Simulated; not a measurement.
Band offset of BeTe/ZnSe (001) on BeTe by the potential line-up, from a (001) superlattice of 6 double layers of BeTe and 6 of ZnSe (both in the zinc blende type), in-plane lattice that of BeTe strained by +1 %; the cell holds Be6Te6Zn6Se6; its two interfaces are unlike, and offsets are their mean. Offsets are the edge of ZnSe less that of BeTe.

Values marked by level come from PBE (plane waves to 420 eV, PAW); r2SCAN (plane waves to 500 eV, PAW); HSE06 (plane waves to 420 eV, PAW); HSE06 with spin-orbit coupling (plane waves to 420 eV, PAW). Geometries and values that name no level are of the first. Values not marked SOC have no spin–orbit coupling. Its k-point mesh 6×6×1, Fermi–Dirac width 0.01 eV. HSE06 ran on meshes of its own (4×4×1, 5×5×4, 4×4×3); its edges and gaps are taken over the mesh and over extra points off it, mostly where PBE has its edges.

| quantity (eV) | BeTe | ZnSe |
|---|---|---|
| valence edge over the bulk's mean potential (HSE06) | 0.461 | 0.754 |
| conduction edge over the same (HSE06) | 3.049 | 3.015 |

In the superlattice the mean electrostatic potential energy in ZnSe lies -1.027 eV against that in BeTe (PBE).

Task: Work out the offsets and the type of alignment.

Result: Valence: 0.754 − (0.461) + (-1.027) = -0.73 eV. Conduction: 3.015 − (3.049) + (-1.027) = -1.06 eV. The junction is type II (staggered).
